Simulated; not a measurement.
Unnamed-code run on Mo₂N (Imm2, 6 atoms in the cell): self-consistent single point.

Method of the run: PBEsol, default PAW files made with PBE (plane waves; the unnamed code).

```
CELL_PARAMETERS angstrom
     -2.13417     2.13417     3.98701
      2.13417    -2.13417     3.98701
      2.13417     2.13417    -3.98701
ATOMIC_POSITIONS crystal
  Mo 0.99323 0.49323 0.50000
  Mo 0.23696 0.23696 0.00000
  Mo 0.76304 0.76304 0.00000
  Mo 0.51304 0.01304 0.50000
  N  0.25000 0.75000 0.50000
  N  0.50000 0.50000 0.00000
```

Reference input (self-consistent single point, DFT, PBEsol, plane waves, default PAW files made with PBE): basis.ecutwfc = 420 eV; kpoints.mp_grid.grid = 7 7 7; hamiltonian.xc = pbesol; hamiltonian.pseudopotentials = {kind: paw} (the program's default PAW files); scf.occupations.method = gaussian; scf.occupations.width = 0.1 eV. This run's input differs from it in these lines:

Unnamed-code input:
```diff
@@ -15,3 +15,3 @@
 kpoints:
-  mp_grid: { grid: [7, 7, 7] }
+  mp_grid: { grid: [6, 6, 6] }
 hamiltonian:
@@ -20,3 +20,3 @@
 scf:
-  occupations: { method: gaussian, width: 0.1 eV }
+  occupations: { method: gaussian, width: 0.02 eV }
 output:
```

The program printed (abridged):

```
SCF iter   1: F=—  HF=-20349.212923 eV  |F-HF|=—  |Δ(HF+E_count)|=         —  Δρ=1.22e-2  dr2=9.54e-2  ethr=1.77e-3  ⟨swp⟩=6.0  Hψ=6739  notcnv=0
all-band conjugate gradients solve this SCF's bands
preconditioner: auto → Kerker (q_TF=auto, 2.685 Å⁻¹)
SCF iter   2: F=—  HF=-20349.195080 eV  |F-HF|=—  |Δ(HF+E_count)|=   1.78e-2  Δρ=4.88e-3  dr2=1.44e-2  ethr=1.44e-4  ⟨swp⟩=2.0  Hψ=2672  notcnv=0  defer=65
SCF iter   3: F=—  HF=-20349.192187 eV  |F-HF|=—  |Δ(HF+E_count)|=   2.89e-3  Δρ=1.01e-3  dr2=4.47e-4  ethr=2.18e-5  ⟨swp⟩=2.0  Hψ=2780  notcnv=0  defer=82
SCF iter   4: F=—  HF=-20349.192134 eV  |F-HF|=—  |Δ(HF+E_count)|=   5.26e-5  Δρ=1.32e-4  dr2=9.14e-6  ethr=6.77e-7  ⟨swp⟩=2.0  Hψ=2449  notcnv=0  defer=82
SCF iter   5: F=—  HF=-20349.192133 eV  |F-HF|=—  |Δ(HF+E_count)|=   1.16e-6  Δρ=2.35e-5  dr2=3.86e-7  ethr=1.39e-8  ⟨swp⟩=2.7  Hψ=3335  notcnv=0  defer=82
SCF iter   6: F=-20349.192133 eV  HF=-20349.192133 eV  |F-HF|=1.73e-9  |Δ(HF+E_count)|=   3.88e-8  Δρ=4.49e-6  dr2=7.61e-9  ethr=1.52e-10  ⟨swp⟩=8.0  Hψ=6817  notcnv=0
SCF 1 converged in 6 iterations: F = -20349.192133 eV  dr2 = 7.61e-9
Free energy (F): -20349.192133 eV
Internal energy: -20349.190739 eV  (E = F + TS)
E sigma→0 (E₀):  -20349.191436 eV
Entropy (-TS):   -0.001394 eV (-0.232 meV/atom)
Fermi energy:    20.643789 eV
--- Forces (eV/Å), atoms counted from 1 ---
  atom   1  Mo     0.00000000     0.00000000    -0.18168618
  atom   2  Mo     0.00000000     0.00000000     0.39350399
  atom   3  Mo     0.00000000     0.00000000    -0.50332403
  atom   4  Mo     0.00000000     0.00000000    -0.20626601
  atom   5  N      0.00000000     0.00000000     0.50350713
  atom   6  N      0.00000000     0.00000000    -0.00573428
--- Stress (GPa, compression-positive) ---
      -10.283529       0.000000       0.000000
        0.000000     -10.430420       0.000000
        0.000000       0.000000      -6.528162
  P = ⅓ Tr σ = -9.0807 GPa (-90.807 kbar)
  The stress holds the Pulay correction. Without it, at fixed plane waves, as pw.x and ABINIT print it: P = -9.3552 GPa
```

The run converged in 6 iterations. Against the reference run the free energy rises by 1.9 meV/atom, the pressure stays near -9.08 GPa while the zz stress (positive for compression) goes from -7.85 to -6.53 GPa and the largest force goes from 0.465 to 0.504 eV/Å. Single forces move far more: on atom 3 (Mo) the z component goes from -0.234 to -0.503 eV/Å. The 6×6×6 mesh is too coarse for so narrow a smearing in this metal, so these forces and the stress anisotropy aren't converged.

The starting cell comes from a database of computed structures (which also holds hypothetical and non-ambient phases and stackings), without a prior relaxation at this level. Its lattice was rescaled by up to half a per cent. One atom was moved a little off its site on purpose, which lowers the symmetry to Imm2. Spin polarisation is off. With a pressure of about -9 GPa the cell is away from its equilibrium volume at this level. The unnamed code's pressure includes its estimate of the finite-basis (Pulay) stress.
